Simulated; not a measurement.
Consider YN in the rock salt structure (space group Fm-3m, No. 225).

```xyz
2
Lattice="0.0000 2.4478 2.4478 2.4478 0.0000 2.4478 2.4478 2.4478 0.0000" Properties=species:S:1:pos:R:3 pbc="T T T"
N      0.0000     0.0000     0.0000
Y      2.4478     2.4478     2.4478
```

Cartesian axes are those of the cell as printed.

Level of theory: DFT with r2SCAN, PAW potentials and a 500 eV plane-wave cutoff, no spin-orbit coupling.

The change: an isotropic linear strain of −1.87 %; the atoms relax in the strained cell.

Task: Predict the stress tensor and what it implies for the stiffness.

Result: Stress of the strained cell less that of the base (GPa, compression positive):
```
  10.81    0.00    0.00
   0.00   10.81    0.00
   0.00    0.00   10.81
```

Then B = −ΔP/(ΔV/V₀) with ΔV/V₀ = -0.0551 gives secant stiffness values (nonlinear terms included at this strain): B ≈ 196 GPa.

As a check, the harmonic strain energy −½ V₀ Δσ:ε is 28 meV/atom; the computed energy rise is 26 meV/atom.

Stability against distortions was not tested.
